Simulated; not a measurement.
# TaS₂ (R3m, No. 160; start mp-10014; the layered 3R polytype): properties by level of theory

| level (code) | equilibrium lattice constant a (Å) | lattice parameter c (Å) |
|---|---|---|
| PBE | 3.341 | 20.906 |
| PBEsol | (withheld) | 18.438 |
| PBE-D3(BJ) | 3.300 | 17.876 |
| PBE-D4 | (withheld) | (withheld) |

Problem. What belongs in the gaps?

Solution. 
- PBEsol, equilibrium lattice constant a (Å): 3.293
- PBE-D4, equilibrium lattice constant a (Å): 3.311
- PBE-D4, lattice parameter c (Å): 18.197

Caveats: the relaxation could not lower the start's symmetry, so the cell can be a saddle point above a distorted one (PBE, PBEsol, PBE-D3(BJ), PBE-D4). The program's density-functional and Hartree–Fock values are scalar-relativistic unless marked +SOC, with PAW data made under PBE.

The start mp-10014 is a Materials Project structure.
